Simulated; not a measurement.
Input:

```xyz
2
Lattice="3.7992 0.0000 0.0000 1.8996 3.2902 0.0000 1.8996 -1.0967 3.2221" Properties=species:S:1:pos:R:3 pbc="T T T"
P      3.7992     0.0000     2.3982
Al     0.0000     0.0000     0.0184
```

No spin polarisation.

Computed with PBE, no SOC. k-mesh 10×10×10 (Γ-centred); smearing 0.05 eV (Fermi–Dirac).

Problem. Predict the in-plane stress, valence-band top at Γ and band gap.

Solution. The mean in-plane stress (compression positive) is +4.8 GPa and the valence-band top at Γ (three highest levels, from the VBM) comes out as 0.00, 0.00, -0.34 eV. The band gap is 1.40 eV.

The cells carry an imposed strain or load. Whether these cells are dynamically stable was not tested. The cell was made from AlP in the zinc blende structure (space group F-43m, No. 216) by this change: biaxial strain −2.45 %, plane normal [111], relaxed out of plane.
